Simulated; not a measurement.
Subject: the surface energy of the Pt(111) slab, the mean of its two faces. Reaction: 9 Pt (fcc) → cell A.

A: a slab of Pt (fcc, Fm-3m) cut along (111), 9 atoms, hexagonal cell of 2.81 Å (6.8 Å²), symmetry P-3m1, 18.3 Å thick under 16 Å of vacuum, in-plane vectors held at the crystal's; planes from bottom to top: Pt × 9; all atoms within 0.5 Å of the crystal's sites, so no reconstruction; spin state with PBE: run without spin.

Setting: static, neutral cells (PAW) whose structures rest at the PBE level. The program runs with its PAW set soft_1. Other levels take these structures. The lattices are those relaxed with PBE, so at other levels the solids can be strained, which can change the spread. A dispersion term was computed beside PBE (D3(BJ)) and r2SCAN (D4) only, and is taken off here. The runs are scalar-relativistic, without spin-orbit coupling.

Measured surface energy, not of this face alone: 2.49 J/m² (liquid surface tension extrapolated to 0 K by a phenomenological method; average over faces; as tabulated in Patra and co-workers, 2017, arXiv:1702.08515). It is no value for one ideal face, so it sets the scale and ranks no level.

Problem. What do the levels (PBE, LDA, PBEsol, RPBE, r2SCAN) give beside the measured value?

Solution. 
```json
[
 {"Method": "PBE", "computed (J/m²)": "1.51", "computed less measured": "-0.98"},
 {"Method": "LDA", "computed (J/m²)": "2.13", "computed less measured": "-0.36"},
 {"Method": "PBEsol", "computed (J/m²)": "1.93", "computed less measured": "-0.56"},
 {"Method": "RPBE", "computed (J/m²)": "1.26", "computed less measured": "-1.23"},
 {"Method": "r2SCAN", "computed (J/m²)": "1.75", "computed less measured": "-0.74"}
]
```

The levels span 0.87 J/m², from RPBE (1.26) to LDA (2.13).
